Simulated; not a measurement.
# A constructed model of the (111) surface of fcc Ag, a pseudomorphic layer of V in the host's stacking (bottom of the slab: a bare face, its two planes held)

Calculation: PBE (plane waves to 420 eV, PAW).

Slab: 7 atoms, 14.6 Å thick at the start with caps and adatoms; k 15x15x1, smearing 0.1 eV, dipole-corrected; 2 atoms held, the rest relaxed; symmetry of the start imposed; spin-polarised, ending with about 2.3 μB a cell; orders that need a larger cell were not tried, no spin-orbit, no U. In PBE it is, or lies within 0.01 eV a 1x1 cell of, the lowest of the 2 structures of its composition computed so far; subsurface sites and larger cells were not tried.

The work function of the top face is 4.46 eV and the energy released by relaxation is 0.12 eV. The magnetic moment of the cell comes out as 2.33 μB and the cost is roughly 5 core-minutes.
